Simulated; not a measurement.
**SiC (model structure, started from the cinnabar type, P6₂22, No. 180, 6 atoms in the cell): properties by level of theory**

```tsv
level (code)	equilibrium lattice constant a (Å)	c axis length (Å)	formation enthalpy (eV/atom)
PBE	3.085	7.062	0.362
PBEsol	3.066	7.031	0.269
PBE-D3(BJ)	3.057	7.019	0.265
```

The program's density-functional and Hartree–Fock values are scalar-relativistic unless marked +SOC, with PAW data made under PBE.

Computed values are for the static lattice.

A model structure was made by putting elements into a prototype or built by hand; it is no filed structure, need not be a known phase, and can be a saddle point held by its symmetry.

The program is a first-principles code.
